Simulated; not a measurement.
Input and output of a relaxation of the atoms for WO3 (P4mm, 4 atoms in the cell).

Computed with LDA (PW92), default PAW files made with PBE (plane waves).

The change in words: one atom moved by 0.15 angstrom; relax: default → atoms; relax.f_tol: default → 0.1 eV/Å. Reference geometry:
```
CELL_PARAMETERS angstrom
      3.79478     0.00000     0.00000
      0.00000     3.79478     0.00000
      0.00000     0.00000     3.79478
ATOMIC_POSITIONS crystal
  W  0.00000 0.00000 0.00000
  O  0.00000 0.00000 0.50000
  O  0.50000 0.00000 0.00000
  O  0.00000 0.50000 0.00000
```

Reference input (self-consistent single point, DFT, LDA (PW92), plane waves, default PAW files made with PBE): basis.ecutwfc = 420 eV; kpoints.mp_grid.grid = 7 7 7; hamiltonian.xc = lda; hamiltonian.pseudopotentials = {kind: paw} (the program's default PAW files); scf.occupations.method = fixed. This run's input differs from it in these lines:

```diff
@@ -7,3 +7,3 @@
   atoms:
-    - { symbol: W, position: [0.00000000, 0.00000000, 0.00000000] }
+    - { symbol: W, position: [0.00000000, 0.00000000, 0.03952800] }
     - { symbol: O, position: [0.00000000, 0.00000000, 0.50000000] }
@@ -20,2 +20,4 @@
   occupations: { method: fixed }
+relax:
+  f_tol: 0.1
 output:
```

Output (repeated stretches shortened):

```
   [... SCF lines of the steps left out ...]
relax step   1: F+E_penalty+E_count = -11796.66678112 eV  Δ(F+E_penalty+E_count) = +0.000e0 eV  max|allowed force component| = 9.325e-1 eV/Å  Δτ_max = 0.0000 Å  (7 SCF iters, dr2 threshold 1.00e-4 eV, accepted)
relax step   2: F+E_penalty+E_count = -11796.67597434 eV  Δ(F+E_penalty+E_count) = -9.193e-3 eV  max|allowed force component| = 4.762e-1 eV/Å  Δτ_max = 0.0142 Å  (4 SCF iters, dr2 threshold 5.43e-5 eV, accepted)
relax step   3: F+E_penalty+E_count = -11796.67935633 eV  Δ(F+E_penalty+E_count) = -3.382e-3 eV  max|allowed force component| = 2.439e-1 eV/Å  Δτ_max = 0.0062 Å  (4 SCF iters, dr2 threshold 1.42e-5 eV, accepted)
relax step   4: F+E_penalty+E_count = -11796.68134312 eV  Δ(F+E_penalty+E_count) = -1.987e-3 eV  max|allowed force component| = 1.684e-2 eV/Å  Δτ_max = 0.0144 Å  (5 SCF iters, dr2 threshold 1.55e-5 eV, accepted)
relax step   5: F+E_penalty+E_count = -11796.68134333 eV  Δ(F+E_penalty+E_count) = -2.156e-7 eV  max|allowed force component| = 1.686e-2 eV/Å  Δτ_max = 0.0000 Å  (3 SCF iters, accepted)
relax step   6: F+E_penalty+E_count = -11796.68135253 eV  Δ(F+E_penalty+E_count) = -9.196e-6 eV  max|allowed force component| = 2.042e-3 eV/Å  Δτ_max = 0.0008 Å  (4 SCF iters, accepted)
the relaxation is at rest under the 8 symmetry operations that the run kept from its start: a minimum is not shown …
Stability not checked: this state was not tested for a lower state beside it, because too few of the mixer's solves of this state at the end of the SCF gave a …
Free energy (F): -11796.681353 eV
Internal energy: -11796.681353 eV  (E = F + TS)
E sigma→0 (E₀):  -11796.681353 eV
Fermi energy:    5.811898 eV
--- Forces (eV/Å), atoms counted from 1 ---
  atom   1  W      0.00000000     0.00000000     0.00200049
  atom   2  O      0.00000000     0.00000000    -0.00205680
   [... lines left out ...]
  F+E_penalty+E_count = -11796.68135253 eV   max|allowed force component| = 2.042e-3 eV/Å
  atoms:
    - { symbol: W, position: [-1.6851273547731066e-35, 0.0, 0.03491118331631526] }
    - { symbol: O, position: [3.947163015709712e-34, 0.0, 0.5051126231677259] }
    - { symbol: O, position: [0.5, 0.0, -0.0002479032420205489] }
    - { symbol: O, position: [-3.667630125094409e-35, 0.5, -0.0002479032420205489] }
```

The run converged. 

Summary of the result:
- Free energy E − TS (on the zero of these files) = -11796.6814 eV
- Top of the valence band (on the code's own zero) = 5.81 eV
- Gap on the k-point mesh = 0.62 eV
- Pressure = -2.70 GPa
- Largest force (vector length) = 0.002 eV/Å
- Relaxation steps = 6

The starting cell comes from a database of computed structures (which also holds hypothetical and non-ambient phases and stackings), without a prior relaxation at this level. Its lattice was rescaled by up to half a per cent. For this run, on top of that: one atom moved by 0.15 angstrom. Spin-orbit coupling is off. The relaxation keeps the symmetry of its start, so its end need not be a minimum. The program's pressure includes its estimate of the finite-basis (Pulay) stress. Without the estimate this run gives -3.58 GPa.

Keys are those of the program.
